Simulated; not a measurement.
# SnTe: tensor shear ε_xy = +2.00 %

Base system: SnTe in the rock salt structure (space group Fm-3m, No. 225; a = 6.4093 Å). Axes: x, y, z lie along the cube axes.

The change: a pure shear with ε_xy = ε_yx = 0.0200, atoms relaxed at fixed cell.

Calculations: unnamed code, PBE, PAW, cutoff 420 eV, no spin-orbit coupling. k-mesh 13×13×13 (Γ-centred); smearing 0.05 eV (Fermi–Dirac).

The space group changes from Fm-3m (No. 225) to Immm (No. 71) and the shortest interatomic distance stays 3.205 Å. The energy grows by 2.7 meV/atom and the pressure (mean of the normal stresses, compression positive) stays 0.0 GPa. The band gap goes from 0.05 eV to zero and the stress (xx, yy, zz, yz, xz, xy; compression positive) amounts to (0.0, 0.0, 0.0, 0.0, 0.0, -0.7) GPa (rough).

Cost of the whole job for the changed cell (relaxation, final SCF and bands): very roughly 70 core-seconds.

Without a gap, meshes like the base's 13×13×13 leave anisotropic stresses uncertain by several tenths of a GPa, and small strain energies with them. With Te present, leaving out spin-orbit coupling can change the band edges. The cells carry an imposed strain or load. Whether these cells are dynamically stable was not tested. The final runs are not spin-polarised. A zero or small gap of SnTe can be the functional's error rather than a property of the material.
